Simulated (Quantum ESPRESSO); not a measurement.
Output of a Quantum ESPRESSO run (abridged):

```
     G-vector sticks info
     --------------------
     sticks:   dense  smooth     PW     G-vecs:    dense   smooth      PW
     Sum        5285    2643    747               227365    80415   12191

     bravais-lattice index     =            9
     lattice parameter (alat)  =      33.8066  a.u.
     unit-cell volume          =    1683.0806 (a.u.)^3
     number of atoms/cell      =           24
     number of atomic types    =            3
     number of electrons       =       192.00
     number of Kohn-Sham states=          104
     kinetic-energy cutoff     =      50.0000  Ry
     charge density cutoff     =     400.0000  Ry
     scf convergence threshold =      1.0E-10
     mixing beta               =       0.4000
     number of iterations used =            8  plain     mixing
     Exchange-correlation= SLA  PW   PSX  PSC
                           (   1   4  10   8   0   0   0)

     crystal axes: (cart. coord. in units of alat)
               a(1) = (   0.500000   0.145314   0.000000 )
               a(2) = (  -0.500000   0.145314   0.000000 )
               a(3) = (   0.000000   0.000000   0.299774 )

     reciprocal axes: (cart. coord. in units 2 pi/alat)
               b(1) = (  1.000000  3.440835 -0.000000 )
               b(2) = ( -1.000000  3.440835  0.000000 )
               b(3) = (  0.000000 -0.000000  3.335849 )

     ./mg_pbesol_v1.4.uspp.F.UPF
     Pseudo is Ultrasoft, Zval = 10.0
     Using radial grid of  821 points,  7 beta functions with:
     Q(r) pseudized with  8 coefficients,  rinner =    1.200   1.200   1.200
                                                       1.200   1.200

     ./ti_pbesol_v1.4.uspp.F.UPF
     Pseudo is Ultrasoft + core correction, Zval = 12.0
     Using radial grid of  851 points,  6 beta functions with:
     Q(r) pseudized with  6 coefficients,  rinner =    1.000   1.000   1.000
                                                       1.000   1.000

   [... lines left out ...]
        22        O      tau(  22) = (  -0.0801100  -0.0213233  -0.1270201  )
        23        O      tau(  23) = (  -0.5000000   0.0387261  -0.2418575  )
        24        O      tau(  24) = (  -0.5000000  -0.0387261  -0.0919706  )

     number of k points=     8
                       cart. coord. in units 2pi/alat
        k(    1) = (   0.0000000   0.0000000   0.0000000), wk =   0.0740741
        k(    2) = (   0.0000000   0.0000000   1.1119496), wk =   0.1481481
        k(    3) = (  -0.3333333   1.1469448   0.0000000), wk =   0.2962963
        k(    4) = (  -0.3333333   1.1469448   1.1119496), wk =   0.5925926
        k(    5) = (   0.0000000   2.2938897   0.0000000), wk =   0.1481481
        k(    6) = (   0.0000000   2.2938897   1.1119496), wk =   0.2962963
        k(    7) = (   0.6666667  -0.0000000   0.0000000), wk =   0.1481481
        k(    8) = (   0.6666667  -0.0000000   1.1119496), wk =   0.2962963

     Dense  grid:   227365 G-vectors     FFT dimensions: ( 120, 120,  72)

     Smooth grid:    80415 G-vectors     FFT dimensions: (  80,  80,  48)

     Initial potential from superposition of free atoms

     starting charge     186.1984, renormalised to     192.0000

     negative rho (up, down):  4.312E-03 0.000E+00
     Self-consistent Calculation

     iteration #  1     ecut=    50.00 Ry     beta= 0.40
     Davidson diagonalization with overlap
     ethr =  1.00E-02,  avg # of iterations =  2.0

     negative rho (up, down):  5.085E-03 0.000E+00

     total energy              =   -1680.66117934 Ry
     estimated scf accuracy    <       4.35685767 Ry

     iteration #  2     ecut=    50.00 Ry     beta= 0.40
     Davidson diagonalization with overlap
     ethr =  2.27E-03,  avg # of iterations =  3.4

     negative rho (up, down):  4.203E-03 0.000E+00

     total energy              =   -1681.35500782 Ry
     estimated scf accuracy    <       1.30758154 Ry

     iteration #  3     ecut=    50.00 Ry     beta= 0.40
     Davidson diagonalization with overlap
     ethr =  6.81E-04,  avg # of iterations =  3.4

     negative rho (up, down):  4.284E-03 0.000E+00

     total energy              =   -1681.57196754 Ry
     estimated scf accuracy    <       0.14777157 Ry

   [... 12 blocks of this kind left out ...]

     iteration # 16     ecut=    50.00 Ry     beta= 0.40
     Davidson diagonalization with overlap
     ethr =  1.37E-13,  avg # of iterations =  4.9

     negative rho (up, down):  4.164E-03 0.000E+00

     total energy              =   -1681.57885828 Ry
     estimated scf accuracy    <          3.8E-10 Ry

     iteration # 17     ecut=    50.00 Ry     beta= 0.40
     Davidson diagonalization with overlap
     ethr =  1.37E-13,  avg # of iterations =  2.8

     negative rho (up, down):  4.164E-03 0.000E+00
     End of self-consistent calculation

          k = 0.0000 0.0000 0.0000 ( 10059 PWs)   bands (ev):

   -65.1097 -65.1095 -64.5719 -64.5711 -64.5709 -64.5706 -48.2816 -48.2806
   -48.2766 -48.2755 -32.0937 -32.0928 -32.0881 -32.0873 -32.0442 -32.0435
   -31.5716 -31.5693 -31.5670 -31.5627 -31.5455 -31.5410 -31.5390 -31.5366
   -31.5339 -31.5308 -31.5283 -31.5250 -24.7313 -24.7292 -24.7253 -24.7232
   -24.6687 -24.6610 -24.6506 -24.6495 -24.6473 -24.6456 -24.6303 -24.6216
    -9.6589  -9.2655  -8.5958  -8.4910  -8.4520  -8.4047  -8.3657  -8.1659
    -8.1198  -8.0983  -8.0286  -7.9837  -7.9325  -7.8372   2.6325   2.9353
     3.4027   3.4889   3.6883   3.7871   3.8102   4.0100   4.0586   4.2786
     4.3048   4.3843   4.6015   4.6093   4.6366   4.9550   4.9801   4.9993
     5.0713   5.1788   5.3804   5.5663   5.7823   5.7963   5.9182   6.0954
     6.2452   6.5309   6.6214   6.6385   6.6994   6.7181   6.8270   6.9152
     7.0042   7.0480   7.1841   7.2426   7.2449   7.4334   7.4383   7.5533
    10.4387  10.4782  10.6069  10.6809  11.0771  11.1325  11.2937  11.3067

          k = 0.0000 0.0000 1.1119 ( 10033 PWs)   bands (ev):

   -65.1097 -65.1096 -64.5717 -64.5713 -64.5708 -64.5707 -48.2803 -48.2793
   -48.2778 -48.2768 -32.0934 -32.0930 -32.0879 -32.0875 -32.0441 -32.0437
   -31.5712 -31.5700 -31.5657 -31.5636 -31.5446 -31.5424 -31.5391 -31.5383
   -31.5312 -31.5293 -31.5289 -31.5264 -24.7125 -24.7102 -24.7067 -24.7045
   -24.6727 -24.6698 -24.6698 -24.6659 -24.6645 -24.6582 -24.6282 -24.6240
    -9.3860  -8.9996  -8.8036  -8.4930  -8.4335  -8.3875  -8.2942  -8.2618
    -8.2345  -8.1618  -8.1550  -7.9928  -7.9651  -7.9481   3.0849   3.3691
     3.5672   3.6492   3.8088   3.9511   4.0466   4.0709   4.0918   4.2042
     4.3409   4.3941   4.4237   4.4516   4.5214   4.7437   4.8575   4.9590
     4.9596   5.1529   5.2023   5.4846   5.6237   5.7949   5.9230   6.1651
     6.1668   6.2991   6.4048   6.5769   6.5782   6.7703   6.8472   6.8574
     6.9208   7.0049   7.0151   7.0449   7.1659   7.2189   7.2431   7.5122
    10.8369  10.9151  10.9218  10.9686  11.2744  11.2994  11.3036  11.4646

   [... lines left out ...]
     highest occupied, lowest unoccupied level (ev):     7.5533   10.4387
!    total energy              =   -1681.57885828 Ry
   [... lines left out ...]
     atom   13 type  3   force =    -0.00788244    0.00107128   -0.00230319
     atom   14 type  3   force =     0.00788244   -0.00107128   -0.00230319
     atom   15 type  3   force =     0.00111256   -0.00218318    0.00365985
     atom   16 type  3   force =    -0.00111256    0.00218318    0.00365985
     atom   17 type  3   force =    -0.00111256   -0.00218318    0.00365985
     atom   18 type  3   force =     0.00111256    0.00218318    0.00365985
     atom   19 type  3   force =    -0.00435398   -0.00484946    0.00117390
     atom   20 type  3   force =     0.00435398    0.00484946    0.00117390
     atom   21 type  3   force =     0.00435398   -0.00484946    0.00117390
     atom   22 type  3   force =    -0.00435398    0.00484946    0.00117390
     atom   23 type  3   force =     0.00000000    0.00491644    0.00287901
     atom   24 type  3   force =     0.00000000   -0.00491644    0.00287901

     Total force =     0.026391     Total SCF correction =     0.000005

     negative rho (up, down):  4.164E-03 0.000E+00
          total   stress  (Ry/bohr**3)                   (kbar)     P=      -54.91
  -0.00036969   0.00000000   0.00000000          -54.38        0.00        0.00
   0.00000000  -0.00038215   0.00000000            0.00      -56.22        0.00
   0.00000000   0.00000000  -0.00036807            0.00        0.00      -54.14

   JOB DONE.
```

### Question
Write an input that gives this output.

### Answer
Other spellings and defaults could give the same log, and not every line can be read from it. The input that was run (DFT, PBEsol, plane waves, GBRV 1.5 ultrasoft (PBESOL) pseudopotentials):

```fortran
&control
   calculation = 'scf'
   prefix = 'pwscf'
   outdir = './tmp'
   pseudo_dir = './'
   tprnfor = .true.
   tstress = .true.
/
&system
   ibrav = 9
   A = 17.88969000
   B = 5.19923000
   C = 5.36286000
   nat = 24
   ntyp = 3
   ecutwfc = 50
   ecutrho = 400
   occupations = 'fixed'
   nbnd = 104
/
&electrons
   conv_thr = 1.0d-10
   mixing_beta = 0.4
/
ATOMIC_SPECIES
Mg    24.3050  mg_pbesol_v1.4.uspp.F.UPF
Ti    47.8670  ti_pbesol_v1.4.uspp.F.UPF
O     15.9990  o_pbesol_v1.2.uspp.F.UPF
ATOMIC_POSITIONS angstrom
Mg   -8.94484500   -1.28077832   -3.77743770
Mg   -8.94484500    1.28077832   -1.09600770
Mg  -12.41866500   -1.40524788   -4.37051639
Mg   -5.47102500    1.40524788   -1.68908639
Mg   -5.47102500   -1.40524788   -4.37051639
Mg  -12.41866500    1.40524788   -1.68908639
Ti   -7.05730381    1.31306554   -4.09824398
Ti  -10.83238619   -1.31306554   -1.41681398
Ti  -10.83238619    1.31306554   -4.09824398
Ti   -7.05730381   -1.31306554   -1.41681398
O    -3.69296871   -0.73002388   -3.71447772
O   -14.19672129    0.73002388   -1.03304772
O   -14.19672129   -0.73002388   -3.71447772
O    -3.69296871    0.73002388   -1.03304772
O   -11.26245434    0.36405009   -0.31592608
O    -6.62723566   -0.36405009   -2.99735608
O    -6.62723566    0.36405009   -0.31592608
O   -11.26245434   -0.36405009   -2.99735608
O    -1.43314307    0.38146750   -4.95378104
O   -16.45654693   -0.38146750   -2.27235104
O   -16.45654693    0.38146750   -4.95378104
O    -1.43314307   -0.38146750   -2.27235104
O    -8.94484500    0.69279740   -4.32675545
O    -8.94484500   -0.69279740   -1.64532545
K_POINTS automatic
3 3 3  0 0 0
```

The starting cell comes from a database of computed structures (which also holds hypothetical and non-ambient phases and stackings), without a prior relaxation at this level. With a pressure of about -5 GPa the cell is away from its equilibrium volume at this level.
